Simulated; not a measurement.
Start from MgAl$_{2}$S$_{4}$ (space group R-3m, No. 166; a = 3.671 Å, c = 36.388 Å (hexagonal axes); a cell from a computed database, its experimental status unchecked; layered, stacked along the Cartesian z axis).

All numbers come from PBE-D3(BJ), no spin-orbit coupling.

Perturbation: a free-standing slab of 1 layer (7 atoms, 7 a layer) is cut normal to the stacking axis, with 15 Å of vacuum and the in-plane cell relaxed.

Question: How does this affect the gap character and excess energy per area of both faces?

Answer: The gap character is indirect, Γ → M; the excess energy per area of both faces (slab less bulk energy over the cell's area: twice a surface energy) amounts to 0.29 J/m².

Slab and bulk use different k-meshes, which limits the precision of the excess energy. Whether these cells are dynamically stable was not tested. Labels are those of the standard path for the cell's own space group.
